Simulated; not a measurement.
Input and output of a self-consistent single point for InSe (R3m, 4 atoms in the cell) (unnamed code)

Method of the run: PBEsol, PAW files made with PBE (plane waves; the unnamed code).

This input was run:

Unnamed-code input:
```yaml
crystal:
  lattice:
    - [2.01322800, 1.16233800, 8.56548000]
    - [-2.01322800, 1.16233800, 8.56548000]
    - [0.00000000, -2.32467600, 8.56548000]
  atoms:
    - { symbol: In, position: [0.11229600, 0.11229600, 0.11229600] }
    - { symbol: In, position: [0.00183000, 0.00183000, 0.00183000] }
    - { symbol: Se, position: [0.61971300, 0.61971300, 0.61971300] }
    - { symbol: Se, position: [0.82580700, 0.82580700, 0.82580700] }
basis:
  ecutwfc: 420.0
kpoints:
  mp_grid: { grid: [7, 7, 7] }
hamiltonian:
  xc: pbesol
  pseudopotentials: { paw: { folder: ./paw }, kind: paw }
scf:
  occupations: { method: fixed }
output:
  forces: true
  eigenvalues: true
  stress: true
```

Output (repeated stretches shortened):

```
WARN dft: RAYON_NUM_THREADS=1 ignored (pool sized by the plan → 1); use --threads N
basis.fft_grid_basis auto: the FFT boxes are laid along the combinations [[1, 0, -1], [0, 1, -1], [0, 0, 1]] of the cell's own vectors, 4.026, 4.026 and 8.875 …
Pseudopotentials: kind: paw
Pseudopotential: In, paw, valence charge 13
Pseudopotential: Se, paw, valence charge 16
Crystal: 4 atoms, lattice volume = 120.262 Å³
Basis set: ecut = 420 eV, 2351 PW (Γ), FFT grids on a1−a3, a2−a3, a3, exchange–correlation on 54×54×120 points (8 copies of the dense FFT grid, shifted against one another)
Bands: 35, of which v1, the nominal top of the filled ones, is band 29 counted from 1 (28 counted from 0)
Symmetry: 6 space group operations
Space group: R3m (ITA 160), of the structure as read, at distance tolerance 4.9e-5 Å
k-points: 44 of 343 (time reversal used)
PAW frozen core: In, regenerated for the run's functional, and the local potential with it
PAW frozen core: Se, regenerated for the run's functional, and the local potential with it
Initial density: superposition of atomic densities (chi_scale 0.1, normalization cell, long waves kept (reshape's long-wave potential 0.70 eV rms))
Initial wavefunctions: pseudopotential atomic-orbital guess
Eigensolver: davidson
Functional: x = pbesol(κ = 0.804, μ = 0.12345679012345678), c = pbesol(β = 0.046)
SCF iter   1: F=—  HF=-21903.847328 eV  |F-HF|=—  |Δ(HF+E_count)|=         —  Δρ=4.77e-2  dr2=1.40e1  ethr=3.10e-3  ⟨swp⟩=5.0  Hψ=5343  notcnv=0  defer=174
all-band conjugate gradients solve this SCF's bands
preconditioner: auto → Resta (q_TF=auto, 2.416 Å⁻¹)
SCF iter   2: F=—  HF=-21901.441974 eV  |F-HF|=—  |Δ(HF+E_count)|=    2.41e0  Δρ=1.86e-2  dr2=4.25e-1  ethr=3.10e-3  ⟨swp⟩=3.5  Hψ=3083  notcnv=0  defer=170
SCF iter   3: F=—  HF=-21901.309328 eV  |F-HF|=—  |Δ(HF+E_count)|=   1.33e-1  Δρ=1.07e-2  dr2=1.09e-1  ethr=7.33e-4  ⟨swp⟩=2.1  Hψ=3028  notcnv=0  defer=176
SCF iter   4: F=—  HF=-21901.276981 eV  |F-HF|=—  |Δ(HF+E_count)|=   3.23e-2  Δρ=1.48e-3  dr2=5.93e-3  ethr=1.88e-4  ⟨swp⟩=2.2  Hψ=2798  notcnv=0  defer=176
SCF iter   5: F=—  HF=-21901.274031 eV  |F-HF|=—  |Δ(HF+E_count)|=   2.95e-3  Δρ=7.89e-4  dr2=9.71e-4  ethr=1.02e-5  ⟨swp⟩=2.1  Hψ=2858  notcnv=0  defer=176
SCF iter   6: F=—  HF=-21901.274662 eV  |F-HF|=—  |Δ(HF+E_count)|=   6.31e-4  Δρ=1.88e-4  dr2=1.37e-4  ethr=1.67e-6  ⟨swp⟩=2.0  Hψ=1899  notcnv=0  defer=176
SCF iter   7: F=—  HF=-21901.274702 eV  |F-HF|=—  |Δ(HF+E_count)|=   3.97e-5  Δρ=6.56e-5  dr2=1.68e-5  ethr=2.36e-7  ⟨swp⟩=2.0  Hψ=2536  notcnv=0  defer=55
SCF iter   8: F=—  HF=-21901.274702 eV  |F-HF|=—  |Δ(HF+E_count)|=   1.19e-7  Δρ=2.23e-5  dr2=1.12e-6  ethr=2.90e-8  ⟨swp⟩=2.0  Hψ=2793  notcnv=0  defer=51
SCF iter   9: F=—  HF=-21901.274703 eV  |F-HF|=—  |Δ(HF+E_count)|=   9.00e-7  Δρ=1.03e-5  dr2=3.59e-7  ethr=1.94e-9  ⟨swp⟩=2.0  Hψ=2766  notcnv=0  defer=51
SCF iter  10: F=-21901.274703 eV  HF=-21901.274703 eV  |F-HF|=4.30e-9  |Δ(HF+E_count)|=   1.31e-7  Δρ=3.24e-6  dr2=1.47e-8  ethr=1.72e-10  ⟨swp⟩=9.8  Hψ=8726  notcnv=0
SCF 1 converged in 10 iterations: F = -21901.274703 eV  dr2 = 1.47e-8
SCF converged after 10 iterations
Free energy (F): -21901.274703 eV
Harris-Foulkes:  -21901.274703 eV  (|F-HF|=4.30e-9)
Internal energy: -21901.274703 eV  (E = F + TS)
E sigma→0 (E₀):  -21901.274703 eV
Fermi energy:    6.515449 eV
--- Per-component energies (eV) ---
  E_band       = -948.344721
  E_kinetic    = 658.648607
  E_local      = -8410.142345  (includes V_loc(G=0)·N_el)
  E_nonlocal   = -48.253663
  E_hartree    = 4071.978472
  E_xc         = -451.710235
  E_vxc        = -358.831871  (∫ρ·V_xc dr)
  E_paw        = -12448.994305  (= ΣΔE_a)
  E_vpaw       = -933.725183  (= ΣTr[D̂ρ^β])
  E_aug_tail   = -0.000446  (compensation charges beyond the density's cutoff)
  E_ewald      = -5275.289500
  E_core_change = 2.488711  (= ΣΔE_core)
  E_smearing   = -0.000000  (= −TS)
  E_closure    = 0.000000  (closes the sum)
  Σ components = -21901.274703   (vs F -21901.274703, Δ=0.00e0)
--- Forces (eV/Å), atoms counted from 1 ---
  atom   1  In     0.00000000    -0.00000000    -0.64905265
  atom   2  In     0.00000000    -0.00000000     0.34977488
  atom   3  Se     0.00000000     0.00000000    -0.10612400
  atom   4  Se     0.00000000    -0.00000000     0.40541313
  max |Σ_I F_I| component: 1.14e-5 eV/Å
--- Stress (GPa, compression-positive) ---
        0.414649       0.000000       0.000000
        0.000000       0.414649       0.000000
       -0.000000       0.000000      -0.407453
  P = ⅓ Tr σ = 0.1406 GPa (1.406 kbar)
  The stress holds the Pulay correction. Without it, at fixed plane waves, as pw.x and ABINIT print it: P = 0.1258 GPa
--- Band table (eV; the first three rows and the last of 44) ---
  k-point 0: bands = ["-40.9212", "-40.9212", "-40.8802", "-40.8802", "-40.8655", "-40.8123", "-40.8123", "-40.7805", "-40.7805", "-40.7688", "-8.0407", "-7.8872", "-7.8872", "-7.7989", "-7.7989", "-7.7529", "-7.7529", "-7.6279", "-7.5967", [...]
  k-point 1: bands = ["-40.9212", "-40.9211", "-40.8802", "-40.8802", "-40.8655", "-40.8123", "-40.8122", "-40.7805", "-40.7805", "-40.7688", "-8.0657", "-7.9461", "-7.8793", "-7.8714", "-7.7919", "-7.7796", "-7.7402", "-7.6346", "-7.5981", [...]
  k-point 2: bands = ["-40.9212", "-40.9210", "-40.8802", "-40.8802", "-40.8654", "-40.8123", "-40.8121", "-40.7805", "-40.7805", "-40.7687", "-8.1682", "-8.0128", "-7.9600", "-7.8686", "-7.7946", "-7.7707", "-7.7106", "-7.6470", "-7.6000", [...]
  k-point 43: bands = ["-40.9212", "-40.9211", "-40.8802", "-40.8802", "-40.8655", "-40.8123", "-40.8122", "-40.7805", "-40.7805", "-40.7688", "-8.0633", "-7.9453", "-7.8795", "-7.8754", "-7.7918", "-7.7805", "-7.7403", "-7.6370", "-7.5980", [...]
```

The run converged in 10 iterations.

The starting cell comes from a database of computed structures (which also holds hypothetical and non-ambient phases and stackings), without a prior relaxation at this level. Its lattice was rescaled by up to half a per cent. One atom was moved a little off its site on purpose. The unnamed code's pressure includes its estimate of the finite-basis (Pulay) stress. The gap on this 7×7×7 mesh is 0.61 eV. Another mesh or the band path of this cell gives a smaller one, so the gap is not converged in the mesh.
